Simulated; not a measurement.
Starting geometry of a relaxation of a model of amorphous In24Sb8Te16, as a machine-learned potential (CHGNet) left it. It is a model cell: composition and starting density were chosen by hand, and all elements were melted together.

```xyz
48
Lattice="11.7794 0.0000 0.0000 0.0000 11.7794 0.0000 0.0000 0.0000 11.7794" Properties=species:S:1:pos:R:3 pbc="T T T"
In     3.0458     7.6786     3.7447
In     7.6520     5.7689     7.0249
In     7.9294    11.3158    11.3393
In     5.3854     4.3668     9.9154
In     9.9776     2.9272     1.5562
In     6.1285     0.1232     7.3919
In     2.2029     6.0883    11.2196
In     2.3721     2.7482     1.6494
In     9.0305     5.1814    10.7636
In     0.1304     9.7554     8.8253
In     0.2087    11.2194     3.9572
In    11.3934     8.3623     1.7304
In     7.0183     9.5036     4.5033
In     8.7908     9.5420     6.8051
In     0.8756     3.4771     9.0838
In     4.3902    11.3465     3.3582
In    11.1925     2.8223     6.6063
In     6.5915     4.9409     2.6389
In     3.9247     3.5407     5.9767
In     4.0801     8.0614     7.7993
In     7.7250     7.7261    11.7471
In     7.8111     1.5528     4.6872
In     2.8301     1.1234     9.1633
In     0.0728     6.4360     5.4869
Sb     2.1567     4.9176     3.9450
Sb     2.0503     9.9481     2.1820
Sb     3.1367     5.2213     8.2213
Sb     5.2685    11.6404    10.1326
Sb     0.9175     2.2292     4.1642
Sb     5.6471     2.1745     2.8009
Sb     4.7107     2.2361    11.7493
Sb    10.1202     9.3886    11.0942
Te     6.8975     8.0839     8.6143
Te     9.0786     4.1425     4.0391
Te     3.4936     0.6600     6.2949
Te    11.4263     5.6057     0.7459
Te     2.5083     8.7689    10.1433
Te     8.7594     2.2983    10.8089
Te     5.7768     6.8215     4.7707
Te     6.7238     3.0324     7.3363
Te    10.4726     0.0823     7.4133
Te     1.6987     8.7311     6.2135
Te    10.4440     5.6423     8.0979
Te     6.3579     9.8342     1.6720
Te     9.7937     8.1692     4.2165
Te     0.8950     1.4817    11.2812
Te     5.0653     6.1515     0.4374
Te     9.5536     0.2856     2.7460
```

The numbers are results of PBE-D3(BJ), scalar-relativistic without spin-orbit coupling, PAW (unnamed code default set, large-core Te) (plane waves to 420 eV), not measurements. Sampling: one k-point at (1/4, 1/4, 1/4); Fermi-Dirac width 0.05 eV; no spin polarisation. The cell may change its volume and shape.

Bonds are counted up to In-In 3.41 Å, In-Sb 3.38 Å, In-Te 3.46 Å, Sb-Sb 3.22 Å, Sb-Te 3.40 Å, Te-Te 3.31 Å.

Q: What does the relaxation do?

A: The energy falls by 193 meV/atom in 55 steps, and the largest force component goes from 0.81 to 0.021 eV/Å. The run converged. The volume changes by -14.0 %, to 1406.4 Å³ (the energy change holds a step of up to some meV/atom where a fresh plane-wave basis is taken at the new cell). Stress components of up to 0.0 GPa stay. Mean coordination at one set of cut-offs (metal atoms count anions alone where O, N, F or Cl are present): In 4.08 to 5.29, Sb 4.25 to 5.62, Te 3.75 to 5.12.

Q: Which 12 atoms move most, and how (Å, apart from the cell's own change and a common shift)?

A: 
```json
[
 {"atom": "In6", "dx": "-1.30", "dy": "-1.06", "dz": "-0.61"},
 {"atom": "Te35", "dx": "-1.45", "dy": "0.97", "dz": "0.05"},
 {"atom": "In14", "dx": "0.15", "dy": "-1.44", "dz": "0.85"},
 {"atom": "In16", "dx": "-1.38", "dy": "0.75", "dz": "-0.07"},
 {"atom": "Te48", "dx": "-0.47", "dy": "-1.05", "dz": "-0.97"},
 {"atom": "Te43", "dx": "0.92", "dy": "0.74", "dz": "0.93"},
 {"atom": "Te44", "dx": "-1.12", "dy": "0.17", "dz": "0.74"},
 {"atom": "Sb31", "dx": "1.29", "dy": "-0.05", "dz": "0.14"},
 {"atom": "In21", "dx": "-0.77", "dy": "0.33", "dz": "0.96"},
 {"atom": "In4", "dx": "0.68", "dy": "1.01", "dz": "0.38"},
 {"atom": "Sb26", "dx": "-0.37", "dy": "0.43", "dz": "-1.12"},
 {"atom": "In20", "dx": "-0.42", "dy": "-0.74", "dz": "-0.91"}
]
```
